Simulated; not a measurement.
A periodic model of amorphous Si31O68H4 on silicon (001): Atoms 1 to 72 are the crystal's; the lateral cell is the crystal's, and c was relaxed.

```xyz
175
Lattice="11.6036 0.0000 0.0000 0.0000 11.6036 0.0000 0.0000 0.0000 22.7229" Properties=species:S:1:pos:R:3 pbc="T T T"
Si     1.6339    10.8635     0.1110
Si     2.1431     4.8496    22.7188
Si     1.9033     7.8611     0.7542
Si     6.1126     0.1236     0.0220
Si     6.0064     4.3165     0.4025
Si     5.9562     8.5872    22.0220
Si     9.9170    11.2862     0.4609
Si     9.6479     6.4458    21.1393
Si    10.0341     8.1208     0.2699
Si     0.1529    11.4671     1.8340
Si    11.2425     3.9732     1.8292
Si    11.5998     7.7310     1.9528
Si     4.2633     0.2712     1.5244
Si     3.9485     4.3022     1.5715
Si     3.9701     8.0435     1.6616
Si     7.9185     0.0806     1.5915
Si     8.0585     3.9467     1.7029
Si     8.0930     7.8080     1.5265
Si     0.1073     1.9600     2.9552
Si    11.5777     5.8138     3.2592
Si     0.1785     9.6200     3.2621
Si     3.9724     2.2379     2.8385
Si     3.9422     6.0788     3.0524
Si     4.1762     9.9468     3.0002
Si     7.8857     1.9946     2.9953
Si     7.8095     5.9050     2.9956
Si     7.8860     9.7053     2.9570
Si     2.0646     2.0669     4.2795
Si     2.0305     5.9316     4.4438
Si     2.2181     9.7133     4.4047
Si     5.8922     2.0292     4.2814
Si     5.8656     5.8083     4.3554
Si     6.0184     9.6925     4.4004
Si     9.8183     2.0375     4.3606
Si     9.6523     5.8719     4.5218
Si     9.7673     9.6376     4.4264
Si     2.0483     0.0847     5.6329
Si     2.0789     3.9518     5.7308
Si     2.1418     7.8212     5.8531
Si     5.8760     0.0666     5.6621
Si     5.9834     3.8818     5.7513
Si     5.8915     7.7026     5.7122
Si     9.8190     0.0591     5.5491
Si     9.7988     3.9381     5.8431
Si     9.7114     7.7488     5.8861
Si     0.0764     0.0563     6.9197
Si     0.1915     4.0180     7.1684
Si     0.1489     7.7753     7.1159
Si     3.9197    11.5537     7.0433
Si     4.0205     3.7998     7.0650
Si     4.0908     7.6849     7.2288
Si     7.9195     0.1219     6.8063
Si     7.8926     3.9545     7.2373
Si     7.7192     7.5956     7.1331
Si     0.1684     1.9532     8.2973
Si     0.3075     5.9622     8.6336
Si    11.5585     9.7532     8.3349
Si     3.9333     1.8590     8.4179
Si     4.2398     5.6495     8.4775
Si     4.0744     9.6633     8.5761
Si     7.9739     1.8847     8.3179
Si     8.0739     5.8345     8.7761
Si     7.8838     9.7270     7.9847
Si     1.9630     1.4074     9.6939
Si     2.3994     5.6903     9.8981
Si     1.9491     9.8427     9.5336
Si     5.9969     1.1277     9.2506
Si     6.0606     5.4071    10.0152
Si     6.1849    10.3811     9.3201
Si     9.8997     1.7335     9.6824
Si    10.1593     6.5509    10.1118
Si     9.4402     8.8127     9.3205
Si     6.6918     7.0249    17.2257
Si     7.0822     8.5874    19.1211
Si     8.6943    10.0826    16.2844
Si    10.2704     1.1310    16.3031
Si     3.2138     1.3443    18.7721
Si     6.6089    10.2211    17.3871
Si    10.4935    10.3610    10.5095
Si     0.2570     7.8368    14.5675
Si     6.4511     4.2622    18.4250
Si     8.9595     3.1855    14.7066
Si     5.2952     2.3975    20.7931
Si    10.1815     4.0048    11.9468
Si     5.1061     7.3219    15.1960
Si     4.4750     7.0091    12.2214
Si     1.6561     3.3601    11.9416
Si     6.0069     2.6604    15.8278
Si     6.2879    10.1695    15.0290
Si     8.3828     2.2943    18.6192
Si     2.0762     7.2480    15.9520
Si     9.6667     7.1353    16.3191
Si     1.3836     2.5049    16.6523
Si     0.3982     4.3865    20.5341
Si     6.0134     0.8147    17.3442
Si     4.9052     0.4509    13.4535
Si     3.4622     2.2533    14.2553
Si     0.4670     5.3130    17.4512
Si     0.2031     8.8824    11.6880
Si    10.4625     1.5902    20.6428
Si     0.8810    11.2269    19.8291
Si     5.9987     2.3331    11.1547
Si     4.5948     9.9181    11.2737
O      7.1806     7.8986     0.1270
O      2.2961     2.4765    18.0169
O      5.8316     1.6928    12.6105
O      9.7922     2.9091    10.8037
O      0.7803     4.2194     0.6825
O      1.5895     1.9099    11.2213
O      2.7617     3.2505    13.1250
O      9.1959     3.7294    13.1967
O      1.7523     8.9529    11.0017
O      1.7197     9.2391    22.5536
O      0.1675     3.8668    12.3747
O      2.2663     4.3136    10.7568
O      3.0707    11.5649     0.4232
O      0.6963     3.9863    16.5011
O     11.1879     7.4730    11.1740
O      5.7854     3.7437    17.0369
O      4.3032     8.6103    12.2029
O      9.9348    11.1594    16.2778
O      0.4336     4.7396    18.9613
O      1.9268     4.3853    21.1454
O      6.1435     1.0838    21.3697
O      2.0933     6.4869    22.5747
O     10.7244     6.2414    17.2262
O      8.1339     6.5590    16.4661
O      0.2285     1.3564    16.6641
O      4.6397     6.4833    13.7431
O      9.3816     1.8656    17.4445
O      9.6891     4.0075     1.1701
O     11.3803     2.9154    20.8385
O      4.7413     3.0720    14.8645
O      4.1952    11.2113    12.1971
O      5.6897     8.7179    14.5153
O     11.1736     0.5856    19.5603
O      9.8524     1.8170    14.8745
O      2.2329     0.0712    19.0366
O      1.1557    11.4820    21.4183
O      6.0237    10.2085    22.1453
O      9.4601     4.3398    15.7322
O      2.0022    11.4104    10.0259
O      4.4241     0.8709    17.8071
O      8.0645     3.8951    18.3880
O      3.8676     1.8956    20.1732
O     10.0804     0.3346    10.5842
O      7.3754     2.8786    14.9553
O      4.6601     8.0228     0.1225
O      1.4295     6.6390    14.5121
O      9.9286     9.7546    22.5269
O      1.7857     6.2680    17.2220
O      7.9704    10.1385    14.7519
O      6.2282     9.9023    10.9358
O      5.6369     6.4602    11.2356
O      9.5106     8.7145    16.7342
O     10.3544     7.2428    14.8050
O      0.3149     8.8699    13.3077
O      2.9421     6.7236    11.3168
O      0.9842     8.5206    15.9122
O      5.1595     3.2250    22.1841
O      6.9715     1.4898    18.5453
O      9.8111     5.4516    11.3291
O      5.8667     3.5619    19.7797
O      3.6371     7.6398    15.9106
O     11.0516     5.5653    21.2063
O      6.0104     8.2399    20.4253
O      9.0168     2.0725    20.0794
O      2.3203     2.0682    15.3939
O      6.2306     5.8562    18.3439
O      6.0656     3.9274    10.8918
O     10.1112     0.8475    22.0409
H      6.2740     5.5389    22.3078
H      2.4814     7.6587    11.2548
H      0.5737     9.8331    19.4684
H      8.9974     4.3738    16.5907
```

All values below come from PBE, scalar-relativistic without spin-orbit coupling (plane waves to 420 eV, PAW).

The film was packed at random, melted and quenched on the CHGNet potential while the crystal's atoms were held, annealed with the faces free, and all was then relaxed with DFT. O atoms were pushed apart under 1.9 Å during the dynamics, to hinder bonds among them. The hot cell started wider than the set density and was brought back towards it in steps. It is the lowest in DFT energy of 4 quenches. It is a model cell: composition and starting density were chosen by hand. No dispersion term was used.

Neighbours within Si-Si 2.60 Å, Si-O 1.96 Å, Si-H 1.70 Å, O-O 1.58 Å, O-H 1.16 Å, H-H 0.90 Å count as bonded. Two cations that share two anions don't count as bonded, nor two that share one unless they lie closer than Si-Si 2.38 Å.

**Question.** Which bonds join crystal and film, and how many per nm² of interface (two interfaces a cell)?

**Answer.** Si-O: 38 (14.1 per nm²), Si-Si: 3 (1.1 per nm²), Si-H: 1 (0.4 per nm²).

**Question.** Give the coordination and bond lengths of the film's atoms.

**Answer.** 
Mean coordination of Si by anions: 3.13 (1 with 0, 2 with 1, 5 with 2, 7 with 3, 16 with 4); 21 close contacts or bonds to cations besides
Mean coordination of O: 2.01 (67 with 2, 1 with 3)
Mean coordination of H: 1.00 (4 with 1)
Mean Si-O bond: 1.645 Å (spread 0.033 Å)
Mean Si-Si bond: 2.395 Å (spread 0.100 Å)
Mean O-H bond: 1.010 Å (spread 0.034 Å, 2 counted)
Bond angle at Si: mean 108.9°, spread 10.3°
Bond angle at O: mean 138.9°, spread 17.0°

**Question.** How many Si atoms have 0, 1, 2, 3 and 4 or more oxygen neighbours?

**Answer.** 0: 52, 1: 10, 2: 15, 3: 9, 4: 17.
